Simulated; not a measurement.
## A self-consistent single point of SrFe₂As₂ (I4/mmm, 5 atoms in the cell) with the unnamed code

Method: PBEsol, PAW files made with PBE (plane waves; the unnamed code).

Input as run:

Unnamed-code input:
```yaml
# Sr(FeAs)2
crystal:
  lattice:
    - [-1.962045, 1.962045, 5.835565]
    - [1.962045, -1.962045, 5.835565]
    - [1.962045, 1.962045, -5.835565]
  atoms:
    - { symbol: Sr, position: [0.000000, 0.000000, 0.000000] }
    - { symbol: Fe, position: [0.250000, 0.750000, 0.500000] }
    - { symbol: Fe, position: [0.750000, 0.250000, 0.500000] }
    - { symbol: As, position: [0.649000, 0.649000, 0.000000] }
    - { symbol: As, position: [0.351000, 0.351000, 0.000000] }
kpoints:
  mp_grid: { grid: [6, 6, 6] }
hamiltonian:
  xc: pbesol
  pseudopotentials: { paw: { folder: ./paw }, kind: paw }
scf:
  occupations: { method: gaussian, width: 0.2 }
output:
  forces: true
  eigenvalues: true
  stress: true
```

Log, with long lists cut:

```
WARN basis.ecutwfc = 420 eV, the default
WARN dft: RAYON_NUM_THREADS=1 ignored (pool sized by the plan → 1); use --threads N
basis.fft_grid_basis auto: the FFT boxes are laid along the combinations [[1, 0, 1], [0, 1, 1], [0, 0, 1]] of the cell's own vectors, 3.924, 3.924 and 6.462 Å …
Pseudopotentials: kind: paw
Pseudopotential: Sr, paw, valence charge 10
Pseudopotential: Fe, paw, valence charge 16
Pseudopotential: As, paw, valence charge 15
Crystal: 5 atoms, lattice volume = 89.859 Å³
Basis set: ecut = 420 eV, 1783 PW (Γ), FFT grids on a1+a3, a2+a3, a3, exchange–correlation on 54×54×90 points (8 copies of the dense FFT grid, shifted against one another)
Bands: 44, of which v1, the nominal top of the filled ones, is band 36 counted from 1 (35 counted from 0)
Symmetry: 16 space group operations
Space group: I4/mmm (ITA 139), of the structure as read, at distance tolerance 4.5e-5 Å
k-points: 30 of 216
PAW frozen core: Sr, regenerated for the run's functional, and the local potential with it
PAW frozen core: Fe, regenerated for the run's functional, and the local potential with it
PAW frozen core: As, regenerated for the run's functional, and the local potential with it
Initial density: superposition of atomic densities (chi_scale 0.1, normalization cell, long waves kept (reshape's long-wave potential 0.01 eV rms))
Initial wavefunctions: pseudopotential atomic-orbital guess
Eigensolver: davidson
Functional: x = pbesol(κ = 0.804, μ = 0.12345679012345678), c = pbesol(β = 0.046)
SCF iter   1: F=—  HF=-22021.186081 eV  |F-HF|=—  |Δ(HF+E_count)|=         —  Δρ=1.07e-1  dr2=1.61e1  ethr=3.10e-3  ⟨swp⟩=7.9  Hψ=5710  notcnv=0
all-band conjugate gradients solve this SCF's bands
preconditioner: auto → Kerker (q_TF=auto, 2.629 Å⁻¹)
SCF iter   2: F=—  HF=-22019.709551 eV  |F-HF|=—  |Δ(HF+E_count)|=    1.48e0  Δρ=4.79e-2  dr2=4.05e0  ethr=3.10e-3  ⟨swp⟩=2.6  Hψ=1994  notcnv=0  defer=60
SCF iter   3: F=—  HF=-22019.023894 eV  |F-HF|=—  |Δ(HF+E_count)|=   6.86e-1  Δρ=1.47e-2  dr2=3.90e-1  ethr=3.10e-3  ⟨swp⟩=2.5  Hψ=1842  notcnv=0  defer=60
SCF iter   4: F=—  HF=-22018.981622 eV  |F-HF|=—  |Δ(HF+E_count)|=   4.23e-2  Δρ=3.40e-3  dr2=1.19e-2  ethr=5.41e-4  ⟨swp⟩=3.0  Hψ=2412  notcnv=0  defer=51
SCF iter   5: F=—  HF=-22018.982472 eV  |F-HF|=—  |Δ(HF+E_count)|=   8.50e-4  Δρ=1.22e-3  dr2=2.45e-3  ethr=1.65e-5  ⟨swp⟩=2.0  Hψ=1933  notcnv=0  defer=51
SCF iter   6: F=—  HF=-22018.981039 eV  |F-HF|=—  |Δ(HF+E_count)|=   1.43e-3  Δρ=6.19e-4  dr2=1.17e-3  ethr=3.41e-6  ⟨swp⟩=2.0  Hψ=2093  notcnv=0  defer=51
SCF iter   7: F=—  HF=-22018.980906 eV  |F-HF|=—  |Δ(HF+E_count)|=   1.33e-4  Δρ=3.14e-4  dr2=1.49e-4  ethr=1.63e-6  ⟨swp⟩=2.3  Hψ=1774  notcnv=0  defer=51
SCF iter   8: F=—  HF=-22018.980879 eV  |F-HF|=—  |Δ(HF+E_count)|=   2.70e-5  Δρ=1.76e-4  dr2=1.97e-5  ethr=2.07e-7  ⟨swp⟩=2.4  Hψ=2034  notcnv=0  defer=51
SCF iter   9: F=—  HF=-22018.980898 eV  |F-HF|=—  |Δ(HF+E_count)|=   1.87e-5  Δρ=6.76e-5  dr2=3.71e-6  ethr=2.74e-8  ⟨swp⟩=2.7  Hψ=2380  notcnv=0  defer=51
SCF iter  10: F=—  HF=-22018.980897 eV  |F-HF|=—  |Δ(HF+E_count)|=   7.65e-7  Δρ=1.42e-5  dr2=3.02e-7  ethr=5.16e-9  ⟨swp⟩=2.2  Hψ=1885  notcnv=0  defer=51
SCF iter  11: F=-22018.980897 eV  HF=-22018.980897 eV  |F-HF|=3.76e-8  |Δ(HF+E_count)|=   6.94e-8  Δρ=5.48e-6  dr2=3.71e-8  ethr=1.39e-10  ⟨swp⟩=12.0  Hψ=6545  notcnv=0
SCF 1 converged in 11 iterations: F = -22018.980897 eV  dr2 = 3.71e-8
SCF converged after 11 iterations
Free energy (F): -22018.980897 eV
Harris-Foulkes:  -22018.980897 eV  (|F-HF|=3.76e-8)
Internal energy: -22018.921549 eV  (E = F + TS)
E sigma→0 (E₀):  -22018.951223 eV
Entropy (-TS):   -0.059348 eV (-11.870 meV/atom)
Fermi energy:    12.886860 eV
--- Per-component energies (eV) ---
  E_band       = -1036.284342
  E_kinetic    = 1103.295847
  E_local      = -11706.277862  (includes V_loc(G=0)·N_el)
  E_nonlocal   = 36.247172
  E_hartree    = 5524.027216
  E_xc         = -537.645588
  E_vxc        = -591.936619  (∫ρ·V_xc dr)
  E_paw        = -9287.608761  (= ΣΔE_a)
  E_vpaw       = -925.652610  (= ΣTr[D̂ρ^β])
  E_aug_tail   = -0.001935  (compensation charges beyond the density's cutoff)
  E_ewald      = -7153.383251
  E_core_change = 2.425612  (= ΣΔE_core)
  E_smearing   = -0.059348  (= −TS)
  E_closure    = -0.000000  (closes the sum)
  Σ components = -22018.980897   (vs F -22018.980897, Δ=0.00e0)
--- Forces (eV/Å), atoms counted from 1 ---
  atom   1  Sr     0.00000000     0.00000000     0.00000000
  atom   2  Fe    -0.00000000     0.00000000     0.00000000
  atom   3  Fe     0.00000000     0.00000000     0.00000000
  atom   4  As     0.00000000     0.00000000    -0.16420440
  atom   5  As     0.00000000     0.00000000     0.16420440
  max |Σ_I F_I| component: 2.89e-17 eV/Å
--- Stress (GPa, compression-positive) ---
       -1.959695       0.000000       0.000000
        0.000000      -1.959695       0.000000
        0.000000       0.000000      -2.281752
  P = ⅓ Tr σ = -2.0670 GPa (-20.670 kbar)
  The stress holds the Pulay correction. Without it, at fixed plane waves, as pw.x and ABINIT print it: P = -2.1255 GPa
--- Band table (eV; the first three rows and the last of 30) ---
  k-point 0: bands = ["-73.3420", "-73.3260", "-39.6957", "-39.6957", "-39.6118", "-39.6118", "-39.4610", "-39.4424", "-22.6258", "-22.6258", "-22.6257", "-22.6257", "-22.6189", "-22.6158", "-22.6129", "-22.6093", "-22.5953", "-22.5925", "-22.4892", [...]
  k-point 1: bands = ["-73.3399", "-73.3280", "-39.6984", "-39.6728", "-39.6356", "-39.6098", "-39.4585", "-39.4446", "-22.6294", "-22.6270", "-22.6261", "-22.6260", "-22.6187", "-22.6156", "-22.6117", "-22.6091", "-22.5956", "-22.5929", "-22.4780", [...]
  k-point 2: bands = ["-73.3359", "-73.3319", "-39.7038", "-39.6830", "-39.6268", "-39.6058", "-39.4535", "-39.4489", "-22.6321", "-22.6292", "-22.6269", "-22.6262", "-22.6186", "-22.6153", "-22.6094", "-22.6086", "-22.5989", "-22.5937", "-22.4575", [...]
  k-point 29: bands = ["-73.3420", "-73.3260", "-39.6957", "-39.6957", "-39.6118", "-39.6118", "-39.4610", "-39.4424", "-22.6268", "-22.6268", "-22.6248", "-22.6248", "-22.6194", "-22.6154", "-22.6130", "-22.6092", "-22.5952", "-22.5926", [...]
```

The run converged in 11 iterations.

The starting cell comes from a database of computed structures (which also holds hypothetical and non-ambient phases and stackings), without a prior relaxation at this level. Spin polarisation is off, so a magnetic state, if there is one, cannot be reached. The unnamed code's pressure includes its estimate of the finite-basis (Pulay) stress.
